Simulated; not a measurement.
System: HfS3 (P2₁/m, No. 11, 8 atoms in the cell; start mp-9922). Method: PBEsol (plane waves, PAW).

Settings: plane-wave cutoff 520 eV, 8×10×4 k mesh (along the axes of the cell as run), Fermi–Dirac smearing 0.01 eV, scalar-relativistic PAW data made under PBE.

Cell (relaxed at this level):

Space group P2₁/m (No. 11); a = 5.039 Å, b = 3.567 Å, c = 9.082 Å, α = γ = 90.00°, β = 97.14°

```csv
atom,site,symmetry,x,y,z
Hf,2e,m,0.7158,0.2500,0.3474
S,2e,m,0.1149,0.2500,0.8234
S,2e,m,0.2380,0.2500,0.4467
S,2e,m,0.4699,0.7500,0.1763
```

Problem. Give the computed band gap and direct gap at Γ.

Solution. 
band gap: 0.90 eV (on the SCF k mesh)
direct gap at Γ: 1.08 eV

Note: the relaxation could not lower the start's symmetry, so the cell can be a saddle point above a distorted one; the cell has widely spaced layers and the level no dispersion term, so their spacing and the moduli can rest on weak binding.

Spin–orbit coupling is not included.

Computed values are for the static lattice.

A start named mp-… is a Materials Project structure, which need not be a measured phase.
